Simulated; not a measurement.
We look at the energy of the reaction as written. Reaction: 4 cell B + 1/2 O2 (gas) → cell A. The sign is products less reactants.

Cell A: a slab of Ru (hcp, P6₃/mmc) cut along (0001), 25 atoms, hexagonal cell of 5.44 Å (25.7 Å²), symmetry P3m1 within 0.02 Å, 11.8 Å thick under 16 Å of vacuum, in-plane vectors held at the crystal's; planes from bottom to top: Ru4 × 6 | O, its two faces unlike (dipole correction applied); added, foreign or displaced atoms, above the top plane: O in the fcc hollow, bound to 3 Ru at 2.02 Å; spin state with PBE: run without spin, k-point mesh 10×10×1.
```
CELL_PARAMETERS angstrom
      5.44387     0.00000     0.00000
      2.72194     4.71453     0.00000
      0.00000     0.00000    28.07879
ATOMIC_POSITIONS crystal
  Ru 0.33333 0.33333 0.36121
  Ru 0.16679 0.16679 0.28760
  Ru 0.33333 0.33333 0.51527
  Ru 0.16649 0.16649 0.43775
  Ru 0.33333 0.33333 0.66484
  Ru 0.16641 0.16641 0.59134
  Ru 0.33345 0.83327 0.36099
  Ru 0.16679 0.66642 0.28760
  Ru 0.33259 0.83370 0.51442
  Ru 0.16649 0.66703 0.43775
  Ru 0.35856 0.82072 0.66716
  Ru 0.16641 0.66719 0.59134
  Ru 0.83327 0.33345 0.36099
  Ru 0.66642 0.16679 0.28760
  Ru 0.83370 0.33259 0.51442
  Ru 0.66703 0.16649 0.43775
  Ru 0.82072 0.35856 0.66716
  Ru 0.66719 0.16641 0.59134
  Ru 0.83327 0.83327 0.36099
  Ru 0.66667 0.66667 0.28763
  Ru 0.83370 0.83370 0.51442
  Ru 0.66667 0.66667 0.43746
  Ru 0.82072 0.82072 0.66716
  Ru 0.66667 0.66667 0.59024
  O  0.00000 0.00000 0.70626
```

Cell B: a slab of Ru (hcp, P6₃/mmc) cut along (0001), 6 atoms, hexagonal cell of 2.72 Å (6.4 Å²), symmetry P-3m1 within 0.02 Å, 10.6 Å thick under 16 Å of vacuum, in-plane vectors held at the crystal's; planes from bottom to top: Ru × 6; all atoms within 0.5 Å of the crystal's sites, in a cell too small to show a reconstruction; spin state with PBE: run without spin, k-point mesh 19×19×1.
```
Ru
1.0
    2.72194     0.00000     0.00000
    1.36097     2.35727     0.00000
    0.00000     0.00000    26.73480
Ru
6
Direct
  0.66667   0.66667   0.37906
  0.33333   0.33333   0.30204
  0.66667   0.66667   0.54054
  0.33333   0.33333   0.45946
  0.66667   0.66667   0.69796
  0.33333   0.33333   0.62094
```

Reference: an isolated O2 molecule (triplet) in a box of 11 × 11 × 13 Å.

Computed with an electronic-structure code (plane waves, PAW), the program's default PAW set, cutoff 420 eV, 500 eV for r2SCAN. The structures are at rest with PBE, within the held lattices; other levels are single points on them. Neutral cells; Fermi-Dirac smearing of at most 0.10 eV in the solids, energies taken to zero width. The lattices are those relaxed with PBE, so at other levels the solids can be strained, which adds to the spread. Larger cells are relaxed from a start prepared with the learned potential CHGNet till forces fall under 0.03 eV/Å, which some starts already meet. A dispersion term (D3(BJ), or D4 for r2SCAN) was computed beside these levels and is taken off wherever the name lacks it. No zero-point or thermal terms. The structures are the rest points that the relaxations reached, not proven lowest. No Hubbard U is applied. No correction for cell size. The cells' k-point meshes differ in density, so the last digit is unsettled. Cell A has symmetry P3m1 within 0.02 Å and got no random move, so less symmetric positions, which may lie lower, weren't tried. Its O is in the fcc hollow, not in the hcp hollow that O prefers on Ru(0001), so the value isn't that of the most stable site.

Q: Give the value at the level r2SCAN.

A: -2.52 eV, for 4 cell B + 1/2 O2 (gas) → cell A.

Q: How does the value move with the functional?

A: 
```
Level  value (eV)  less r2SCAN
-----  ----------  -----------
PBE         -2.31         0.21
```

The levels shown span 0.21 eV, from r2SCAN (-2.52) to PBE (-2.31).

The program is an electronic-structure code.
